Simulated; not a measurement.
Results of HISS (plane waves, PAW) for spinel ZnAl₂O₄.

Settings: plane-wave cutoff 460 eV, 6×6×6 k mesh, Fermi–Dirac smearing 0.01 eV, scalar-relativistic PAW data made under PBE.

Cell (measured lattice):

Space group Fd-3m, origin choice 1 (No. 227); a = b = c = 8.088 Å, α = β = γ = 90.00°

```tsv
atom	site	symmetry	x	y	z
Al	16c	.-3m	0.1250	0.1250	0.1250
Zn	8b	-43m	0.5000	0.5000	0.5000
O	32e	.3m	0.3605	0.3605	0.3605
```
(The calculation used a cell of 14 atoms; values per cell refer to that cell.)

Task: Estimate the band gap that the calculation returns.

Result: 
- band gap: 7.08 eV (direct)

Note: cell and atoms aren't relaxed at this level (largest force component 0.03 eV/Å, pressure -3.7 GPa).

The computed numbers hold no vibrational or temperature effects.

The result took very roughly 11 core-minutes.
